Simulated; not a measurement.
# Be2C: response to strain

Consider Be$_{2}$C (space group Fm-3m, No. 225).

```yaml
crystal:
  lattice:
    - [0.00000, 2.15532, 2.15532]
    - [2.15532, 0.00000, 2.15532]
    - [2.15532, 2.15532, 0.00000]
  atoms:
    - { symbol: Be, position: [0.25000, 0.25000, 0.25000] }
    - { symbol: Be, position: [0.75000, 0.75000, 0.75000] }
    - { symbol: C, position: [0.00000, 0.00000, 0.00000] }
```

Cartesian axes are those of the cell as printed.

Strains are applied to the cell and any free atomic positions relax.

Calculations: PBEsol (PAW, scalar-relativistic without spin-orbit coupling).

Notes on the quantities. energy relative to the base: free energy F.

```json
[
 {"uniaxial strain ε_zz (%)": "0", "energy relative to the base (meV/atom)": "0.0"},
 {"uniaxial strain ε_zz (%)": "1", "energy relative to the base (meV/atom)": "1.2"},
 {"uniaxial strain ε_zz (%)": "1.5", "energy relative to the base (meV/atom)": "2.7"},
 {"uniaxial strain ε_zz (%)": "2", "energy relative to the base (meV/atom)": "?"},
 {"uniaxial strain ε_zz (%)": "2.5", "energy relative to the base (meV/atom)": "7.3"},
 {"uniaxial strain ε_zz (%)": "3", "energy relative to the base (meV/atom)": "10.5"}
]
```

Q: Fit ΔE = Aε² + Bε³ (ε in %) to the rows shown and predict the withheld row.

A: Least squares on the printed values gives A = 1.21 and B = -0.016 meV/atom (largest residual 0.0 meV/atom); this predicts 4.7 meV/atom, and the run gives 4.7 meV/atom, in agreement.

Whether these cells are dynamically stable was not tested.
